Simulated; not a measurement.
A structure of (SrTiO3)2/(BaTiO3)8 cubic perovskite (001) superlattice on KTaO3 (BaTiO3 held in this type, which need not be the stable form; untilted and non-polar, as the cell's symmetry holds it, where a distortion can lie lower) off equilibrium:

```yaml
crystal:
  lattice:
    - [4.02460, 0.00000, 0.00000]
    - [0.00000, 4.02460, 0.00000]
    - [0.00000, 0.00000, 40.07619]
  atoms:
    - { symbol: Sr, position: [0.00000, 0.00000, 0.00000] }
    - { symbol: O, position: [0.50000, 0.50000, 0.00000] }
    - { symbol: Ti, position: [0.50000, 0.50000, 0.04831] }
    - { symbol: O, position: [0.50000, 0.00000, 0.04831] }
    - { symbol: O, position: [0.00000, 0.50000, 0.04831] }
    - { symbol: Sr, position: [0.00000, 0.00000, 0.09661] }
    - { symbol: O, position: [0.50000, 0.50000, 0.09661] }
    - { symbol: Ti, position: [0.50000, 0.50000, 0.14492] }
    - { symbol: O, position: [0.50000, 0.00000, 0.14492] }
    - { symbol: O, position: [0.00000, 0.50000, 0.14492] }
    - { symbol: Ba, position: [0.00000, 0.00000, 0.19534] }
    - { symbol: O, position: [0.50000, 0.50000, 0.19534] }
    - { symbol: Ti, position: [0.50000, 0.50000, 0.24576] }
    - { symbol: O, position: [0.50000, 0.00000, 0.24576] }
    - { symbol: O, position: [0.00000, 0.50000, 0.24576] }
    - { symbol: Ba, position: [0.00000, 0.00000, 0.29619] }
    - { symbol: O, position: [0.50000, 0.50000, 0.29619] }
    - { symbol: Ti, position: [0.50000, 0.50000, 0.34661] }
    - { symbol: O, position: [0.50000, 0.00000, 0.34661] }
    - { symbol: O, position: [0.00000, 0.50000, 0.34661] }
    - { symbol: Ba, position: [0.00000, 0.00000, 0.39703] }
    - { symbol: O, position: [0.50000, 0.50000, 0.39703] }
    - { symbol: Ti, position: [0.50000, 0.50000, 0.44746] }
    - { symbol: O, position: [0.50000, 0.00000, 0.44746] }
    - { symbol: O, position: [0.00000, 0.50000, 0.44746] }
    - { symbol: Ba, position: [0.00000, 0.00000, 0.49788] }
    - { symbol: O, position: [0.50000, 0.50000, 0.49788] }
    - { symbol: Ti, position: [0.50000, 0.50000, 0.54831] }
    - { symbol: O, position: [0.50000, 0.00000, 0.54831] }
    - { symbol: O, position: [0.00000, 0.50000, 0.54831] }
    - { symbol: Ba, position: [0.00000, 0.00000, 0.59873] }
    - { symbol: O, position: [0.50000, 0.50000, 0.59873] }
    - { symbol: Ti, position: [0.50000, 0.50000, 0.64915] }
    - { symbol: O, position: [0.50000, 0.00000, 0.64915] }
    - { symbol: O, position: [0.00000, 0.50000, 0.64915] }
    - { symbol: Ba, position: [0.00000, 0.00000, 0.69958] }
    - { symbol: O, position: [0.50000, 0.50000, 0.69958] }
    - { symbol: Ti, position: [0.50000, 0.50000, 0.75000] }
    - { symbol: O, position: [0.50000, 0.00000, 0.75000] }
    - { symbol: O, position: [0.00000, 0.50000, 0.75000] }
    - { symbol: Ba, position: [0.00000, 0.00000, 0.80042] }
    - { symbol: O, position: [0.50000, 0.50000, 0.80042] }
    - { symbol: Ti, position: [0.50000, 0.50000, 0.85085] }
    - { symbol: O, position: [0.50000, 0.00000, 0.85085] }
    - { symbol: O, position: [0.00000, 0.50000, 0.85085] }
    - { symbol: Ba, position: [0.00000, 0.00000, 0.90127] }
    - { symbol: O, position: [0.50000, 0.50000, 0.90127] }
    - { symbol: Ti, position: [0.50000, 0.50000, 0.95169] }
    - { symbol: O, position: [0.50000, 0.00000, 0.95169] }
    - { symbol: O, position: [0.00000, 0.50000, 0.95169] }
```

All values below come from PBE (plane waves to 420 eV, PAW). Spin–orbit coupling is left out; the runs are not spin-polarised. Its k-point mesh 6×6×1, Fermi–Dirac width 0.01 eV.

Question: What forces act on the atoms (eV/Å, in the order given), and what is the pressure?

Answer: 
```csv
atom,Fx,Fy,Fz
Sr1,0.000,0.000,-0.059
O2,0.000,0.000,-0.123
Ti3,0.000,0.000,0.000
O4,0.000,0.000,0.000
O5,0.000,0.000,0.000
Sr6,0.000,0.000,0.059
O7,0.000,0.000,0.123
Ti8,0.000,0.000,0.427
O9,0.000,0.000,-0.231
O10,0.000,0.000,-0.231
Ba11,0.000,0.000,0.057
O12,0.000,0.000,0.110
Ti13,0.000,0.000,-0.015
O14,0.000,0.000,-0.005
O15,0.000,0.000,-0.005
Ba16,0.000,0.000,0.004
O17,0.000,0.000,0.007
Ti18,0.000,0.000,-0.001
O19,0.000,0.000,0.000
O20,0.000,0.000,0.000
Ba21,0.000,0.000,0.000
O22,0.000,0.000,0.000
Ti23,0.000,0.000,0.000
O24,0.000,0.000,0.000
O25,0.000,0.000,0.000
Ba26,0.000,0.000,0.000
O27,0.000,0.000,0.000
Ti28,0.000,0.000,0.000
O29,0.000,0.000,0.000
O30,0.000,0.000,0.000
Ba31,0.000,0.000,0.000
O32,0.000,0.000,0.000
Ti33,0.000,0.000,0.000
O34,0.000,0.000,0.000
O35,0.000,0.000,0.000
Ba36,0.000,0.000,0.000
O37,0.000,0.000,0.000
Ti38,0.000,0.000,0.001
O39,0.000,0.000,0.000
O40,0.000,0.000,0.000
Ba41,0.000,0.000,-0.004
O42,0.000,0.000,-0.007
Ti43,0.000,0.000,0.015
O44,0.000,0.000,0.005
O45,0.000,0.000,0.005
Ba46,0.000,0.000,-0.057
O47,0.000,0.000,-0.110
Ti48,0.000,0.000,-0.427
O49,0.000,0.000,0.231
O50,0.000,0.000,0.231
```

Pressure: -1.85 GPa.
